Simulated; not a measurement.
LaScO2F (model structure, started from the SrVO2H type, P4/mmm, No. 123, 5 atoms in the cell) was calculated with PBEsol (plane waves, PAW).

Run with plane-wave cutoff 520 eV, 12×12×14 k mesh (along the axes of the cell as run), Fermi–Dirac smearing 0.05 eV, scalar-relativistic PAW data made under PBE.

Cell (relaxed at this level):

```cif
data_FLaO2Sc
_chemical_formula_sum 'La1 Sc1 O2 F1'
_space_group_name_H-M_alt 'P4/mmm'
_space_group_IT_number 123
_space_group_name_Hall '-P 4 2'
_cell_length_a 4.10598
_cell_length_b 4.10598
_cell_length_c 3.99451
_cell_angle_alpha 90.000
_cell_angle_beta 90.000
_cell_angle_gamma 90.000
loop_
_atom_site_label
_atom_site_type_symbol
_atom_site_symmetry_multiplicity
_atom_site_Wyckoff_symbol
_atom_site_fract_x
_atom_site_fract_y
_atom_site_fract_z
_atom_site_occupancy
La1 La 1 d 0.50000 0.50000 0.50000 1
Sc1 Sc 1 a 0.00000 0.00000 0.00000 1
O1 O 2 f 0.00000 0.50000 0.00000 1
F1 F 1 b 0.00000 0.00000 0.50000 1
```

Task: What does this level give for the bulk modulus B0?

Result: 
- bulk modulus B0: 142 GPa

The run, made without spin polarisation, finds no gap: with La³⁺, Sc³⁺, O²⁻ and F⁻ the formula has one electron too many for charge balance, which leaves a band partly filled.

Note: the bulk modulus is −V dP/dV from two relaxed cells at ±2 % in volume; the relaxation could raise the start's symmetry but not lower it, so the cell can be a saddle point.

Spin–orbit coupling is not included; it can slightly shift volumes and moduli.

Static lattice: no zero-point or thermal effects.

Cost of the first relaxation, without the two cells at ±2 %, on a shared machine: very roughly 3 core-minutes.

A model structure was made by putting elements into a prototype or built by hand; it is no filed structure, need not be a known phase, and can be a saddle point held by its symmetry.
